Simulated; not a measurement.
The structure below was relaxed with PBE-D3(BJ)/PAW, no SOC, earlier PAW set, at pressure 4.2 GPa.

Space group R3m, hexagonal axes (No. 160); a = b = 3.2606 Å, c = 17.0985 Å, α = β = 90.00°, γ = 120.00°

| atom | site | symmetry | x | y | z |
|---|---|---|---|---|---|
| Ta | 3a | 3m | 0.0000 | 0.0000 | 0.8334 |
| S | 3a | 3m | 0.0000 | 0.0000 | 0.4081 |
| S | 3a | 3m | 0.0000 | 0.0000 | 0.5915 |

Question: Write out a cell with all atoms.

Answer: 
```cif
data_S6Ta3
_chemical_formula_sum 'Ta3 S6'
_space_group_name_H-M_alt 'P 1'
_space_group_IT_number 1
_cell_length_a 3.26057
_cell_length_b 3.26057
_cell_length_c 17.09853
_cell_angle_alpha 90.000
_cell_angle_beta 90.000
_cell_angle_gamma 120.000
loop_
_space_group_symop_operation_xyz
  'x, y, z'
loop_
_atom_site_label
_atom_site_type_symbol
_atom_site_fract_x
_atom_site_fract_y
_atom_site_fract_z
_atom_site_occupancy
Ta1 Ta 0.66667 0.33333 0.16676 1
S1 S 0.33333 0.66667 0.07472 1
S2 S 0.33333 0.66667 0.25819 1
Ta2 Ta 0.33333 0.66667 0.50009 1
S3 S 0.00000 0.00000 0.40806 1
S4 S 0.00000 0.00000 0.59152 1
Ta3 Ta 0.00000 0.00000 0.83342 1
S5 S 0.66667 0.33333 0.74139 1
S6 S 0.66667 0.33333 0.92486 1
```
This is the conventional cell.

Load acts through the strain it causes; cell and atoms are relaxed under it. No phonon test of stability was made. All final runs are without spin polarisation. The cell was made from TaS2 (space group R3m, No. 160; a cell from a computed database, its experimental status unchecked; layered, stacked along the Cartesian z axis) by this change: pressure 4.2 GPa. TaS2 has a high density of states at the Fermi level and may be magnetic at this level.
